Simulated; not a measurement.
Base system: K2S in the anti-fluorite structure (space group Fm-3m, No. 225; a = 7.4620 Å). Axes: x, y, z lie along the cube axes.

Method: PBE (plane waves to 420 eV, PAW, no SOC).

Now apply this change: the cell is compressed by 3.00 % along z with no lateral relaxation; the atoms relax in the strained cell.

Task: Predict the stress tensor and what it implies for the stiffness.

Result: Stress of the strained cell less that of the base (GPa, compression positive):
```
   0.35    0.00    0.00
   0.00    0.35    0.00
   0.00    0.00    1.06
```

Then −Δσ_ii/ε with ε = -0.0300 gives secant stiffness values (nonlinear terms included at this strain): C33 ≈ 35 GPa, C13 ≈ 12 GPa and C23 ≈ 12 GPa.

No phonon test of stability was made.

The program is an electronic-structure code.
